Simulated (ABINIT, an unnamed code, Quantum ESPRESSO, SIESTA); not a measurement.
## One structure in several programs: TiN (Fm-3m, 2 atoms in the cell)

Self-consistent single point.

```
CELL_PARAMETERS angstrom
      0.00000     2.14141     2.14141
      2.14141     0.00000     2.14141
      2.14141     2.14141     0.00000
ATOMIC_POSITIONS crystal
  Ti 0.00000 0.00000 0.00000
  N  0.50000 0.50000 0.50000
```

All programs got the same cell, k-point mesh and kind of occupations (in the unnamed code's words: kpoints.mp_grid.grid = 17 17 17; scf.occupations.method = fermi_dirac; scf.occupations.width = 0.0037 Ry); potentials, basis and cutoffs are each program's usual ones.

```tsv
code	model	pressure (GPa)	k-points	cutoff
ABINIT	PBE, norm-conserving pseudopotentials (PseudoDojo nc-sr-05 PBE standard)	-6.66	165	84 Ry
SIESTA	GGA PBE, numerical atomic orbitals DZP, PseudoDojo PBE standard norm-conserving potentials (rewritten from UPF to PSML)	-8.31	2457	grid 300 Ry
Quantum ESPRESSO	PBE, SSSP 1.1.2 efficiency (PBE) pseudopotentials	-7.02	165	50 Ry
unnamed code	PBE, default PAW files	-7.10	165	30.9 Ry
```

The spread over the programs that give each value: pressure within 1.65 GPa.

The starting cell comes from a database of computed structures (which also holds hypothetical and non-ambient phases and stackings), without a prior relaxation at this level. Its lattice was rescaled by a random factor within 2.5 % of one. On the unnamed code's run: Spin polarisation is off, which suits TiN, a non-magnetic metal. In the base run, with a pressure of about -7 GPa the cell is away from its equilibrium volume at this level.

**Question.** Why do the programs differ, and what cannot be compared?

**Answer.** Differences of this kind can come from the potentials, where these differ, and from what each basis and cutoff leave unconverged. The zero of total energies and Fermi levels follows the potentials and each program's conventions, so they are not compared here. SIESTA uses small atom-centred bases, whose incompleteness enters pressures, forces and empty levels differently from a plane-wave cutoff. The unnamed code's pressure is given at a fixed set of plane waves, as the other plane-wave codes print theirs; with its correction for the finite basis it is -6.62 GPa (the shift of 0.47 GPa shows how far the cutoff is from converged). The unnamed code's smearing width was typed in Ry to four decimals, so it matches the others to within 1 per cent. The programs reduce the same mesh by symmetry to different extents, which changes the work and not the result. In the pressure, SIESTA (by 1.30) lies more than 1 GPa from the median of the plane-wave programs.

Left out of this page: GPAW, Elk and FLEUR (not drawn, or without a comparable value).

The unnamed code is an electronic-structure program.

Keys are those of the unnamed code.
